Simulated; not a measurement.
We look at the formation energy of the neutral Ti_Al + V_N in AlN (wurtzite, P6₃mc). Reaction: Ti (hcp) + 64 AlN (wurtzite) → cell A + Al (fcc) + 1/2 N2 (gas).

Cell A: a supercell of 128 sites of AlN (wurtzite, P6₃mc) with one empty N site amid 3 Al and the Ti; Ti on an Al site (3 N at 2.02–2.05 Å); the closest two of these centres are 1.7 Å apart; spin state with PBE: net moment 2.0 μB a cell, k-point mesh 2×2×2.
```
CELL_PARAMETERS angstrom
     12.52085     0.00000     0.00000
     -6.26042    10.84337     0.00000
      0.00000     0.00000    10.03608
ATOMIC_POSITIONS crystal
  Al 0.16617 0.08301 0.25015
  Al 0.08273 0.16618 0.49989
  N  0.16549 0.08213 0.44087
  N  0.08310 0.16657 0.19082
  Al 0.16653 0.08347 0.74983
  Al 0.08318 0.16668 0.00001
  N  0.16650 0.08336 0.94061
  N  0.08312 0.16666 0.69066
  Al 0.16623 0.33329 0.24999
  Al 0.08331 0.41682 0.50016
  N  0.16524 0.33285 0.44068
  N  0.08332 0.41685 0.19061
  Al 0.16631 0.33326 0.74997
  Al 0.08328 0.41677 0.99999
  N  0.16636 0.33326 0.94058
  N  0.08337 0.41695 0.69090
  Al 0.16664 0.58348 0.25003
  Al 0.08436 0.66743 0.50046
  N  0.16664 0.58349 0.44084
  N  0.08330 0.66688 0.19076
  Al 0.16665 0.58351 0.75034
  Al 0.08340 0.66693 0.00018
  N  0.16664 0.58349 0.94097
  N  0.08377 0.66710 0.69107
  Al 0.16662 0.83341 0.25006
  Al 0.08218 0.91544 0.50012
  N  0.16693 0.83370 0.44083
  N  0.08284 0.91636 0.19103
  Al 0.16677 0.83369 0.75019
  Al 0.08322 0.91676 0.00022
  N  0.16673 0.83364 0.94091
  N  0.08331 0.91682 0.69075
  Al 0.41671 0.08363 0.24969
  Al 0.33257 0.16619 0.49996
  N  0.41685 0.08390 0.44047
  N  0.33272 0.16625 0.19026
  Al 0.41680 0.08382 0.74980
  Al 0.33317 0.16674 0.99953
  N  0.41669 0.08359 0.94050
  N  0.33319 0.16690 0.69051
  Al 0.41448 0.33291 0.24843
  Al 0.33151 0.41723 0.49990
  N  0.41087 0.33179 0.43840
  N  0.33264 0.41706 0.18974
  Al 0.41669 0.33371 0.74903
  Al 0.33301 0.41692 0.99933
  N  0.41658 0.33357 0.94047
  N  0.33290 0.41693 0.69072
  Al 0.41650 0.58322 0.25025
  Al 0.33285 0.66743 0.50046
  N  0.41461 0.58356 0.44068
  N  0.33338 0.66688 0.19076
  Al 0.41621 0.58358 0.75021
  Al 0.33333 0.66693 0.00018
  N  0.41660 0.58362 0.94085
  N  0.33312 0.66710 0.69108
  Al 0.41657 0.83340 0.25006
  Al 0.33354 0.91728 0.49998
  N  0.41656 0.83370 0.44083
  N  0.33333 0.91688 0.19078
  Al 0.41670 0.83369 0.75019
  Al 0.33337 0.91696 0.00003
  N  0.41670 0.83364 0.94091
  N  0.33346 0.91713 0.69076
  Al 0.66663 0.08300 0.25014
  Al 0.58341 0.16618 0.49995
  N  0.66643 0.08213 0.44086
  N  0.58333 0.16624 0.19025
  Al 0.66673 0.08346 0.74982
  Al 0.58336 0.16673 0.99952
  N  0.66665 0.08335 0.94061
  N  0.58351 0.16690 0.69050
  Al 0.66822 0.33290 0.24840
  Ti 0.59077 0.43177 0.48759
  N  0.67070 0.33178 0.43838
  N  0.58240 0.41500 0.19204
  Al 0.66680 0.33371 0.74903
  Al 0.58343 0.41707 0.99892
  N  0.66679 0.33357 0.94047
  N  0.58381 0.41782 0.69160
  Al 0.66616 0.58252 0.25176
  Al 0.58238 0.66244 0.49977
  N  0.58341 0.66646 0.19093
  Al 0.66703 0.58426 0.74801
  Al 0.58347 0.66670 0.99955
  N  0.66675 0.58369 0.94050
  N  0.58269 0.66745 0.69177
  Al 0.66657 0.83289 0.25017
  Al 0.58304 0.91544 0.50012
  N  0.66585 0.83067 0.44091
  N  0.58331 0.91635 0.19104
  Al 0.66661 0.83378 0.75030
  Al 0.58333 0.91675 0.00022
  N  0.66671 0.83358 0.94107
  N  0.58329 0.91681 0.69075
  Al 0.91642 0.08303 0.25016
  Al 0.83325 0.16617 0.49988
  N  0.91591 0.08202 0.44088
  N  0.83326 0.16656 0.19082
  Al 0.91654 0.08327 0.74998
  Al 0.83329 0.16667 0.00001
  N  0.91656 0.08333 0.94078
  N  0.83333 0.16665 0.69066
  Al 0.91686 0.33329 0.24998
  Al 0.83551 0.41722 0.49989
  N  0.91740 0.33284 0.44068
  N  0.83422 0.41706 0.18972
  Al 0.91674 0.33325 0.74996
  Al 0.83371 0.41692 0.99932
  N  0.91670 0.33325 0.94058
  N  0.83381 0.41692 0.69072
  Al 0.91652 0.58322 0.25024
  Al 0.82981 0.66241 0.49977
  N  0.91874 0.58356 0.44067
  N  0.83285 0.66646 0.19092
  Al 0.91717 0.58358 0.75021
  Al 0.83302 0.66670 0.99954
  N  0.91682 0.58362 0.94085
  N  0.83455 0.66745 0.69178
  Al 0.91612 0.83289 0.25017
  Al 0.83247 0.91516 0.50030
  N  0.91460 0.83065 0.44091
  N  0.83313 0.91646 0.19094
  Al 0.91697 0.83379 0.75031
  Al 0.83329 0.91678 0.00022
  N  0.91666 0.83358 0.94107
  N  0.83318 0.91658 0.69095
```

Reference: Al (fcc, Fm-3m), 1 atom in the cell, k-point mesh 26×26×26 on the run's own vectors. Conventional cell: a = b = c = 4.042 Å, α = β = γ = 90.00°.

Reference: Ti (hcp, P6₃/mmc), 2 atoms in the cell; spin state with PBE: run without spin, k-point mesh 24×24×14 on the run's own vectors. Conventional cell: a = 2.9399 Å, b = 2.9399 Å, c = 4.6538 Å, α = 90.00°, β = 90.00°, γ = 120.00°.

Reference: AlN (wurtzite, P6₃mc), 128 atoms in the cell, the relaxed perfect crystal repeated, atoms not moved again, k-point mesh 2×2×2 on the run's own vectors.

Reference: an isolated N2 molecule (singlet) in a box of 11 × 11 × 13 Å.

Computed with an electronic-structure code (plane waves, PAW), the program's default PAW set, cutoff 420 eV. The structures are at rest with PBE, within the held lattices. Neutral cells; Fermi-Dirac smearing of at most 0.10 eV in the solids, energies taken to zero width. Larger cells are relaxed from a start prepared with the learned potential CHGNet till forces fall under 0.03 eV/Å, which some starts already meet. A dispersion term (D3(BJ), or D4 for r2SCAN) was computed beside these levels and is taken off wherever the name lacks it. Space groups of crystals are read within 0.01 Å. No zero-point or thermal terms. No structure search was made; lower ones may exist. Spin states are those reached from the starting moments, not proven ground states. No correction for cell size. Mesh and cell size may move defect energies by 0.1 eV or more. The value holds for the reservoirs listed; other chemical potentials shift it.

**Question.** What value does PBE give?

**Answer.** 5.43 eV, for Ti (hcp) + 64 AlN (wurtzite) → cell A + Al (fcc) + 1/2 N2 (gas).

The program is an electronic-structure code.
